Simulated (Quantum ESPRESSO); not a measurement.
## Convergence series on TiSi2 (Cmcm, 6 atoms in the cell)

```xyz
6
Lattice="1.7738 -6.7924 0.0000 1.7738 6.7924 0.0000 0.0000 0.0000 3.5826" Properties=species:S:1:pos:R:3 pbc="T T T"
Ti     1.7738    -5.3915     2.6870
Ti     1.7738     5.3915     0.8957
Si     1.7738    -0.7913     2.6870
Si     1.7738     0.7913     0.8957
Si     1.7738     3.4004     2.6870
Si     1.7738    -3.4004     0.8957
```

Computed with LDA (PW92), PseudoDojo standard norm-conserving (LDA) pseudopotentials (plane waves; Quantum ESPRESSO 7.5).

The starting cell comes from a database of computed structures (which also holds hypothetical and non-ambient phases and stackings), without a prior relaxation at this level. Its lattice was rescaled by a random factor within 2.5 % of one. Spin polarisation is off. In the base run, with a pressure of about -7 GPa the cell is away from its equilibrium volume at this level. Without a gap the base run's 6 6 5 mesh is coarse (it stands for a supercell whose shortest vector is 18 Å).

Held fixed: ecutwfc = 85 Ry; occupations = smearing; smearing = gaussian; degauss = 0.0073499 Ry; potentials = {Ti: Ti.upf, Si: Si.upf}; conv_thr = 1e-10 Ry; mixing_beta = 0.7.

ΔF is the free energy per atom less that of the last row (automatic 7 7 6 0 0 0).

The series runs over K_POINTS = automatic 1 1 1 0 0 0; automatic 2 2 2 0 0 0; automatic 3 3 2 0 0 0; automatic 3 3 3 0 0 0; automatic 4 4 4 0 0 0; automatic 5 5 4 0 0 0; automatic 5 5 5 0 0 0; automatic 6 6 5 0 0 0; automatic 7 7 6 0 0 0.

Q: From which setting on does the energy stay within 5 meV/atom of the last one?

A: From K_POINTS = automatic 4 4 4 0 0 0 on; the one before it is off by 31 meV/atom.

Q: From which setting on does the largest force stay within 0.01 eV/Å of the last one?

A: From K_POINTS = automatic 5 5 5 0 0 0 on; the one before it is off by 0.018 eV/Å. The value it settles on is 0.076 eV/Å at this level of theory and with the other settings as held.

```tsv
K_POINTS	ΔF (meV/atom)	pressure (GPa)	largest force (eV/Å)	k-points	plane waves
automatic 1 1 1 0 0 0	2041.8	11.61	4.127	1	7667
automatic 2 2 2 0 0 0	219.3	-6.86	0.605	6	7736
automatic 3 3 2 0 0 0	121.5	-7.03	0.437	8	7736
automatic 3 3 3 0 0 0	31.3	-6.65	0.452	8	7738
automatic 4 4 4 0 0 0	2.7	-7.54	0.148	21	7736
automatic 5 5 4 0 0 0	1.39	-7.51	0.094	27	7736
automatic 5 5 5 0 0 0	1.59	-7.43	0.075	27	7736
automatic 6 6 5 0 0 0	1.39	-7.46	0.082	39	7739
automatic 7 7 6 0 0 0	0.00	-7.48	0.076	64	7740
```
